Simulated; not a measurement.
Results of rVV10 (plane waves, PAW) for spinel CdAl2O4.

Numerical settings: plane-wave cutoff 520 eV, 8×8×8 k mesh, Fermi–Dirac smearing 0.01 eV, scalar-relativistic PAW data made under PBE.

Pressure at four volumes; x = ln(V/10.896 Å³). One pressure is withheld.

```csv
V (Å³/atom),x,P (GPa)
10.460,-0.0408,?
10.678,-0.0202,3.67
10.896,0.0000,-0.01
11.332,0.0392,-6.29
```

Pass a parabola P(x) through the three rows shown, estimate the bulk modulus and its pressure derivative near zero pressure, and predict the withheld pressure.

Slopes between the rows: (-0.01 − (3.67))/(0.0000 − (-0.0202)) = -182.18 and (-6.29 − (-0.01))/(0.0392 − (0.0000)) = -160.20 GPa. Their difference over the span 0.0594 is c = 21.98/0.0594 = 370.0 GPa, so P(x) = 3.67 + (-182.18)(x − (-0.0202)) + 370.0 (x − (-0.0202))(x − (0.0000)). At the middle row B = −dP/dx = −[-182.18 + 370.0 × 0.0202] = 174.7 GPa, and B′ = dB/dP = 2c/B = 4.2. At x = -0.0408 the parabola gives 7.73 GPa; the run gives 7.75 GPa. The Birch–Murnaghan fit to the energies at all volumes has B0 = 174 GPa and B′ = 4.3.

The program is a quantum-chemistry and plane-wave code.
